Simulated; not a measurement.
Take BeBr₂ (space group P4_2/mnm, No. 136; a = 6.736 Å, c = 3.332 Å; a hypothetical phase, not in the database extracts checked; made of chains in which symmetry holds each Be at the centre of a flat rectangle of four Br, not a tetrahedron) as the base.

Calculations: r2SCAN/PAW, no SOC.

Base values:

Band gap: 4.68 eV
Shortest interatomic distance: 2.291 Å
Gap character: indirect, M–Γ (50 % along) → A–Z (37 % along)

Modification: every Be is replaced by Mg, then cell and atoms are relaxed.

Q: Estimate the effect on the electron mass, hole mass, band gap, shortest interatomic distance and gap character.

A: The electron mass amounts to 0.29 mₑ along c, 0.31 mₑ across (at Γ); the hole mass amounts to 1.7 mₑ along c, 1.1 mₑ across (at Γ); the band gap decreases by 0.66 eV to 4.02 eV; the shortest interatomic distance grows by 0.358 Å (2.291 Å → 2.649 Å); the gap character changes from indirect, M–Γ (50 % along) → A–Z (37 % along) to direct at Γ.

Masses are band curvatures over ±0.01 Å⁻¹ around the edge. Whether these cells are dynamically stable was not tested. As relaxed here, MgBr2 is a hypothetical phase, not in the database extracts checked. MgBr2 kept the space group but left the chain structure: each Mg has six Br neighbours, as in rutile, where Be has four. The changes therefore mix the effect of the element with that of the coordination. No dispersion term is included, though BeBr₂ is made of chains, so its spacings can come out too wide.
